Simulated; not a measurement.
A computed series for TlCl: pressure series

Start from TlCl in the CsCl type structure (space group Pm-3m, No. 221).

```
CELL_PARAMETERS angstrom
      3.90007     0.00000     0.00000
      0.00000     3.90007     0.00000
      0.00000     0.00000     3.90007
ATOMIC_POSITIONS crystal
  Tl 0.00000 0.00000 0.00000
  Cl 0.50000 0.50000 0.50000
```

Cell and atoms are relaxed at each pressure.

Level of theory: DFT with PBE, PAW potentials and a 420 eV plane-wave cutoff, scalar-relativistic without spin-orbit coupling.

Computed cases, in order: pressure −2 GPa; pressure −1 GPa; 0 GPa (base); pressure 0.9 GPa; pressure 2.1 GPa; pressure 4.5 GPa; pressure 9 GPa; pressure 15 GPa; pressure 22.5 GPa; pressure 30 GPa.

### Question
Between which two neighbouring cases does the gap turn between direct and indirect?

### Answer
Between pressure 9 GPa (1.56 eV, direct at X) and pressure 15 GPa (1.19 eV, indirect, X → R). The whole series: pressure −2 GPa: 2.43 eV, direct at X; pressure −1 GPa: 2.31 eV, direct at X; 0 GPa (base): 2.20 eV, direct at X; pressure 0.9 GPa: 2.11 eV, direct at X; pressure 2.1 GPa: 2.01 eV, direct at X; pressure 4.5 GPa: 1.83 eV, direct at X; pressure 9 GPa: 1.56 eV, direct at X; pressure 15 GPa: 1.19 eV, indirect, X → R; pressure 22.5 GPa: 0.66 eV, indirect, X → R; pressure 30 GPa: 0.21 eV, indirect, X → R.

With Tl present, leaving out spin-orbit coupling can change the band edges. Load acts through the strain it causes; cell and atoms are relaxed under it. Whether these cells are dynamically stable was not tested. No other phases were tried under pressure. The zero or small gap of TlCl under pressure 30 GPa can change with the level of theory.
